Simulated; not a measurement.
Base system: CsPbBr3 in the cubic perovskite structure (space group Pm-3m, No. 221).

```yaml
crystal:
  lattice:
    - [6.00278, 0.00000, 0.00000]
    - [0.00000, 6.00278, 0.00000]
    - [0.00000, 0.00000, 6.00278]
  atoms:
    - { symbol: Cs, position: [0.00000, 0.00000, 0.00000] }
    - { symbol: Pb, position: [0.50000, 0.50000, 0.50000] }
    - { symbol: Br, position: [0.00000, 0.50000, 0.50000] }
    - { symbol: Br, position: [0.50000, 0.50000, 0.00000] }
    - { symbol: Br, position: [0.50000, 0.00000, 0.50000] }
```

Cartesian axes are those of the cell as printed.

Computed with PBE, no SOC.

For the base:

```
Quantity   Result
--------  -------
Band gap  1.78 eV
```

Modification: the symmetric strain tensor [-0.0046 -0.0093 -0.0024; -0.0093 0.0017 0.0066; -0.0024 0.0066 0.0092]; the atoms relax in the strained cell.

Task: What does the calculation give for the band gap after the change?

Result: The band gap decreases by 0.03 eV (1.78 eV → 1.75 eV).

Task: What does the calculation give for the stress after the change?

Result: The stress (xx, yy, zz, yz, xz, xy; compression positive) is (0.13, -0.10, -0.35, -0.06, 0.02, 0.08) GPa.

Task: What happens to the electron mass?

Result: The electron mass is 0.81 mₑ along x, 0.44 mₑ along y, 0.11 mₑ along z (at R).

Task: Predict the new energy relative to the base.

Result: The energy rises by 0.9 meV/atom.

With Pb present, leaving out spin-orbit coupling can change the band edges. Masses are band curvatures over ±0.01 Å⁻¹ around the edge. Whether these cells are dynamically stable was not tested. Many cubic perovskites are stable only at high temperature; tilts and polar distortions were not tested. This is not the structure that CsPbBr3 has at room temperature and ambient pressure.
